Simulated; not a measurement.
Start of a relaxation of (Al,Si)(P,Si) alloy cell Al3P3Si2 (zinc blende start), prepared with a machine-learned potential:

```yaml
crystal:
  lattice:
    - [-0.00114, 5.52300, 5.53061]
    - [5.52300, -0.00114, 5.53061]
    - [5.52186, 5.52186, 0.00000]
  atoms:
    - { symbol: Si, position: [0.99992, 0.99992, 0.00008] }
    - { symbol: Si, position: [0.00209, 0.00209, 0.49791] }
    - { symbol: Al, position: [0.99856, 0.49769, 0.00740] }
    - { symbol: Al, position: [0.99856, 0.49769, 0.49635] }
    - { symbol: Al, position: [0.49769, 0.99856, 0.00740] }
    - { symbol: Al, position: [0.49769, 0.99856, 0.49635] }
    - { symbol: Al, position: [0.49972, 0.49972, 0.00028] }
    - { symbol: Al, position: [0.50348, 0.50348, 0.49652] }
    - { symbol: P, position: [0.11908, 0.11908, 0.13103] }
    - { symbol: P, position: [0.11908, 0.11908, 0.63081] }
    - { symbol: P, position: [0.12274, 0.63495, 0.12115] }
    - { symbol: Si, position: [0.11905, 0.63839, 0.62128] }
    - { symbol: P, position: [0.63495, 0.12274, 0.12115] }
    - { symbol: Si, position: [0.63839, 0.11905, 0.62128] }
    - { symbol: P, position: [0.62450, 0.62450, 0.12460] }
    - { symbol: P, position: [0.62450, 0.62450, 0.62640] }
```

Method: PBE (plane waves to 420 eV, PAW). Scalar-relativistic, without spin–orbit coupling. Its k-point mesh 4×4×4, Fermi–Dirac width 0.01 eV.

Held fixed: nothing of the cell; free forces relaxed under 0.03 eV/Å.

**Question.** What does it relax into, and how much energy is released?

**Answer.** The energy falls by 0.381 eV, and the end has space group Imm2, which the start had and the run cannot lower.

```yaml
crystal:
  lattice:
    - [0.00607, 5.52171, 5.52384]
    - [5.52171, 0.00607, 5.52384]
    - [5.52778, 5.52778, 0.00000]
  atoms:
    - { symbol: Si, position: [0.99765, 0.99765, 0.00235] }
    - { symbol: Si, position: [0.99129, 0.99129, 0.50871] }
    - { symbol: Al, position: [0.99294, 0.50752, 0.99540] }
    - { symbol: Al, position: [0.99294, 0.50752, 0.50414] }
    - { symbol: Al, position: [0.50752, 0.99294, 0.99540] }
    - { symbol: Al, position: [0.50752, 0.99294, 0.50414] }
    - { symbol: Al, position: [0.50556, 0.50556, 0.99444] }
    - { symbol: Al, position: [0.50369, 0.50369, 0.49631] }
    - { symbol: P, position: [0.12032, 0.12032, 0.13314] }
    - { symbol: P, position: [0.12032, 0.12032, 0.62621] }
    - { symbol: P, position: [0.12140, 0.63166, 0.12347] }
    - { symbol: Si, position: [0.12992, 0.62932, 0.62038] }
    - { symbol: P, position: [0.63166, 0.12140, 0.12347] }
    - { symbol: Si, position: [0.62932, 0.12992, 0.62038] }
    - { symbol: P, position: [0.62397, 0.62397, 0.12796] }
    - { symbol: P, position: [0.62397, 0.62397, 0.62410] }
```
